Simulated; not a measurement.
Consider the formation energy of AlN (wurtzite, P6₃mc) from the elements. Reaction: Al (fcc) + 1/2 N2 (gas) → AlN (wurtzite). A negative value means that the right-hand side lies lower. The value is per atom of the solid.

AlN (wurtzite, P6₃mc), 4 atoms in the cell, lattice held at the given values, close to PBE's equilibrium, k-point mesh 11×11×6 on the run's own vectors.
```
AlN
1.0
    3.12859     0.00000     0.00000
   -1.56429     2.70944     0.00000
    0.00000     0.00000     5.01696
Al N
2 2
Direct
  0.66667   0.33333   0.49929
  0.33333   0.66667   0.99929
  0.66667   0.33333   0.88071
  0.33333   0.66667   0.38071
```

Al (fcc, Fm-3m), 1 atom in the cell, k-point mesh 26×26×26 on the run's own vectors. Conventional cell: a = b = c = 4.0410 Å, α = β = γ = 90.00°.

An isolated N2 molecule (singlet) in a box of 11 × 11 × 13 Å.

Plane-wave PAW calculations with the program, its PAW set soft_1, cutoff 420 eV, 500 eV for r2SCAN. The structures are at rest with PBE, within the held lattices; other levels are single points on them. HSE06 runs on coarser k-point meshes, mended by the PBE difference between the two meshes. Some cells are metallic or hold partly filled levels, where a hybrid on a coarse mesh is less sure. Neutral cells; Fermi-Dirac smearing of at most 0.10 eV in the solids, energies taken to zero width. The lattices are those relaxed with PBE or held as stated, so at other levels the solids can be strained, which adds to the spread. A dispersion term (D3(BJ), or D4 for r2SCAN) was computed beside these levels and is taken off wherever the name lacks it. Nuclei at rest; no vibrational terms.

Problem. What is the computed value (r2SCAN)?

Solution. -1.63 eV/atom, for Al (fcc) + 1/2 N2 (gas) → AlN (wurtzite).

Problem. List the value at the remaining levels and say how far they part.

Solution. 
| Level | value (eV/atom) | less r2SCAN |
|---|---|---|
| HSE06 | -1.51 | 0.12 |

The levels shown span 0.12 eV/atom, from r2SCAN (-1.63) to HSE06 (-1.51).
